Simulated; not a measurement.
Start from LiNbO2 (space group P6_3/mmc, No. 194; a = 2.892 Å, c = 10.393 Å). Axes: x lies along a and z along c of the hexagonal cell.

One thing is altered: uniaxial strain ε_yy = −0.34 %, all other strain components held at zero; the atoms relax in the strained cell.

Levels (PAW): PBEsol (420 eV, spin-orbit coupling left out); r2SCAN (500 eV, spin-orbit coupling left out); HSE06 (420 eV, spin-orbit coupling left out).

One geometry, relaxed with PBEsol, under each level:

| level | band gap | lowest conduction level above the VBM at special points | pressure |
|---|---|---|---|
| PBEsol | 1.65 eV | Γ 1.65 eV; Z 1.70 eV; C₀ 2.17 eV; Σ₀ 2.17 eV | 0.70 GPa |
| r2SCAN | 1.85 eV | Γ 1.85 eV; Z 1.90 eV; C₀ 2.35 eV; Σ₀ 2.35 eV | 3.80 GPa |
| HSE06 | 2.42 eV | Γ 2.42 eV; Z 2.47 eV; C₀ 2.85 eV | – |

Single points use the geometry relaxed with PBEsol. Their cutoffs differ, which shifts pressures a little. Whether these cells are dynamically stable was not tested. Labels are those of the standard path for the cell's own space group.
